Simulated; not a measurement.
Terminations of the (111) surface of germanium, measured from the surface 'H on every dangling bond'. Atoms come from or go to: B: alpha boron, C: graphite, Cl: ½ Cl2(g), F: ½ F2(g), Ge: germanium, H: ½ H2(g), P: black phosphorus, Si: silicon. ΔE is the energy of forming the row's surface from that one (negative: more stable at these reservoirs); the vacuum level's shift is aligned on the shared bottom. No zero-point or thermal terms. These are constructed structures in small cells; real faces may alloy, dewet or reconstruct in larger ones, and not all known structures of the face are among them. Slabs of about 15 Å with all that they carry, Fermi-Dirac smearing of 0.025 eV. Bottom of the slabs: built like the top, H on every dangling bond, free. Relaxed from the named starts with such symmetry as they have, on meshes of like density; energies extrapolated to zero smearing; no spin-orbit coupling, no U. Spin-polarised runs, if any, are marked in brackets, and their order is one that fits the cell; the others ran without spin. Where a second, spin-polarised start was run, the lower counts. A dash marks a value that is undefined for that row (no clear gap, or no work function of a gapped slab) or was not read reliably on its mesh.

All values below come from PBE (plane waves to 420 eV, PAW).

```
surface                                                                                                                  atoms added per 1x1  ΔE per 1x1 (eV)  shift of the vacuum level (eV)  work function (eV)
------------------------------------------------------------------------------------------------------------  ------------------------------  ---------------  ------------------------------  ------------------
B on one of 4 surface atoms, no caps [spin, 2.4 μB a cell]                                                           +0.25 B, -0.25 Ge, -1 H                ?                           -0.01                4.35
Si on the surface atoms and those under them, H on every dangling bond                                                          -2 Ge, +2 Si             0.00                           -0.07                   –
F on every dangling bond                                                                                                          +1 F, -1 H            -2.96                            2.78                   –
Si on the surface atoms and those under them, Cl on every dangling bond                                            +1 Cl, -2 Ge, -1 H, +2 Si                ?                            1.04                   –
Cl on 3 of 4 dangling bonds, none on a one-bond Ge at depth 0.0 Å [spin start, no net moment]                                 +0.75 Cl, -1 H                ?                            1.59                   –
B on one of 4 atoms under the surface, no caps (like top atoms buckled by 1.2 Å) [spin start, no net moment]         +0.25 B, -0.25 Ge, -1 H             0.81                           -0.22                   –
P on one of 4 atoms under the surface, H on every dangling bond [spin start, no net moment]                                -0.25 Ge, +0.25 P             0.13                           -0.26                   –
C on one of 4 surface atoms, Cl on every dangling bond                                                        +0.25 C, +1 Cl, -0.25 Ge, -1 H                ?                            1.54                5.91
Si on one of 4 atoms of the third shell, no caps (like top atoms buckled by 0.9 Å)                                  -0.25 Ge, -1 H, +0.25 Si             0.69                           -0.06                4.25
Si on all surface atoms, Cl on every dangling bond                                                                 +1 Cl, -1 Ge, -1 H, +1 Si            -1.63                            0.99                   –
Si on one of 4 surface atoms, no caps                                                                               -0.25 Ge, -1 H, +0.25 Si             0.76                            0.25                4.72
C on one of 4 surface atoms, no caps (3 C–Ge bonds formed)                                                           +0.25 C, -0.25 Ge, -1 H             1.30                           -0.05                4.29
```

Question: Complete the blanks.

Answer: 
- B on one of 4 surface atoms, no caps [spin, 2.4 μB a cell], ΔE per 1x1 (eV): 0.97
- Si on the surface atoms and those under them, Cl on every dangling bond, ΔE per 1x1 (eV): -1.54
- Cl on 3 of 4 dangling bonds, none on a one-bond Ge at depth 0.0 Å [spin start, no net moment], ΔE per 1x1 (eV): -0.92
- C on one of 4 surface atoms, Cl on every dangling bond, ΔE per 1x1 (eV): -0.64
